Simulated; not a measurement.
Start of a relaxation of GaN (honeycomb monolayer start, 18-atom cell) (held in this type by symmetry, stable or not):

```yaml
crystal:
  lattice:
    - [9.75000, 0.00000, 0.00000]
    - [-4.87500, 8.44375, 0.00000]
    - [0.00000, 0.00000, 20.00000]
  atoms:
    - { symbol: Ga, position: [0.11111, 0.22222, 0.50000] }
    - { symbol: Ga, position: [0.11111, 0.55556, 0.50000] }
    - { symbol: Ga, position: [0.11111, 0.88889, 0.50000] }
    - { symbol: Ga, position: [0.44444, 0.22222, 0.50000] }
    - { symbol: Ga, position: [0.44444, 0.55556, 0.50000] }
    - { symbol: Ga, position: [0.44444, 0.88889, 0.50000] }
    - { symbol: Ga, position: [0.77778, 0.22222, 0.50000] }
    - { symbol: Ga, position: [0.77778, 0.55556, 0.50000] }
    - { symbol: Ga, position: [0.77778, 0.88889, 0.50000] }
    - { symbol: N, position: [0.22222, 0.11111, 0.50000] }
    - { symbol: N, position: [0.22222, 0.44444, 0.50000] }
    - { symbol: N, position: [0.22222, 0.77778, 0.50000] }
    - { symbol: N, position: [0.55556, 0.11111, 0.50000] }
    - { symbol: N, position: [0.55556, 0.44444, 0.50000] }
    - { symbol: N, position: [0.55556, 0.77778, 0.50000] }
    - { symbol: N, position: [0.88889, 0.11111, 0.50000] }
    - { symbol: N, position: [0.88889, 0.44444, 0.50000] }
    - { symbol: N, position: [0.88889, 0.77778, 0.50000] }
```

Level of theory: PBE (plane waves to 420 eV, PAW). Scalar-relativistic, without spin–orbit coupling. Its k-point mesh 3×3×1, Fermi–Dirac width 0.01 eV.

Held fixed: cell quantities c, alpha, beta; free forces relaxed under 0.03 eV/Å.

What does it relax into, and how much energy is released?

The energy falls by 0.131 eV, and the end has space group P-6m2, which the start had and the run cannot lower.

```yaml
crystal:
  lattice:
    - [9.63488, 0.00000, 0.00000]
    - [-4.81744, 8.34405, 0.00000]
    - [0.00000, 0.00000, 20.00000]
  atoms:
    - { symbol: Ga, position: [0.11111, 0.22222, 0.50000] }
    - { symbol: Ga, position: [0.11111, 0.55556, 0.50000] }
    - { symbol: Ga, position: [0.11111, 0.88889, 0.50000] }
    - { symbol: Ga, position: [0.44444, 0.22222, 0.50000] }
    - { symbol: Ga, position: [0.44444, 0.55556, 0.50000] }
    - { symbol: Ga, position: [0.44444, 0.88889, 0.50000] }
    - { symbol: Ga, position: [0.77778, 0.22222, 0.50000] }
    - { symbol: Ga, position: [0.77778, 0.55556, 0.50000] }
    - { symbol: Ga, position: [0.77778, 0.88889, 0.50000] }
    - { symbol: N, position: [0.22222, 0.11111, 0.50000] }
    - { symbol: N, position: [0.22222, 0.44444, 0.50000] }
    - { symbol: N, position: [0.22222, 0.77778, 0.50000] }
    - { symbol: N, position: [0.55556, 0.11111, 0.50000] }
    - { symbol: N, position: [0.55556, 0.44444, 0.50000] }
    - { symbol: N, position: [0.55556, 0.77778, 0.50000] }
    - { symbol: N, position: [0.88889, 0.11111, 0.50000] }
    - { symbol: N, position: [0.88889, 0.44444, 0.50000] }
    - { symbol: N, position: [0.88889, 0.77778, 0.50000] }
```
